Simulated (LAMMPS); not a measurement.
Film growth with the substrate temperature varied; first case: 360 Pt atoms arriving one at a time, 3 ps apart with 0.2 eV each, on 1073 Å² of the (001) face of Au (fcc) held at 270 K.

Method: classical MD, pair style eam, the elements' _u3.eam files (universal-3 set of Foiles, Baskes and Daw) (LAMMPS).

```tsv
T (K)	crystalline share	film	roughness	height	below the old surface
270	1.0	crystalline	0.82 Å	5.4 Å	45 of 360
530	1.0	crystalline	0.74 Å	5.3 Å	43 of 360
800	1.0	crystalline	0.85 Å	5.0 Å	84 of 360
```

Caution: growth rates of MD are many orders above those of real deposition.
